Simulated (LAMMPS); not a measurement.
MD of Mg (hcp) at zero pressure, 4032 atoms, as a liquid; each row is its own run.

Method: classical MD, pair style eam/fs, file Mg_mm.eam.fs; code LAMMPS.

```
T (K)  volume (Å³/atom)
-----  ----------------
650              24.354
830              25.238
920              25.767
1020             26.510
1150             28.290
1200             29.289
```

Problem. Fit a straight line, y = a + b x, to these rows (x is the first column, y the second) and predict the run at x = 740.

Solution. Least squares gives a = 18.097 and b = 0.008816. At x = 740 the fit predicts 24.620 Å³/atom. The run itself gave 24.773 ± 0.004 Å³/atom, so the fit is 0.62 % low.

Caution (rows 650; 740; 830): this liquid lies under the melting point of about 910 K that EAM-type Mg_mm.eam.fs gives, so it is undercooled.
